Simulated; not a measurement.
The reference is MgO in the rock salt structure (space group Fm-3m, No. 225).

```xyz
2
Lattice="0.0000 2.1269 2.1269 2.1269 0.0000 2.1269 2.1269 2.1269 0.0000" Properties=species:S:1:pos:R:3 pbc="T T T"
Mg     0.0000     0.0000     0.0000
O      2.1269     2.1269     2.1269
```

Cartesian axes are those of the cell as printed.

The values are results of PBE/PAW, spin-orbit coupling left out, not measurements.

Base values:

```
Quantity                Value
-------------  --------------
Band gap              4.46 eV
Electron mass  0.34 mₑ (at Γ)
```

Modification: tensor shear ε_xy = +1.43 % (engineering shear γ = 0.0286); the atoms relax in the strained cell.

How does this affect the band gap, stress, energy relative to the base and electron mass?

The band gap decreases by 0.11 eV to 4.35 eV; the stress (xx, yy, zz, yz, xz, xy; compression positive) is (0.10, 0.10, -0.07, 0.00, 0.00, -4.05) GPa; the energy goes up by 3.5 meV/atom; the electron mass stays 0.34 mₑ (at Γ).

Effective masses come from finite differences of ±0.01 Å⁻¹. Whether these cells are dynamically stable was not tested.
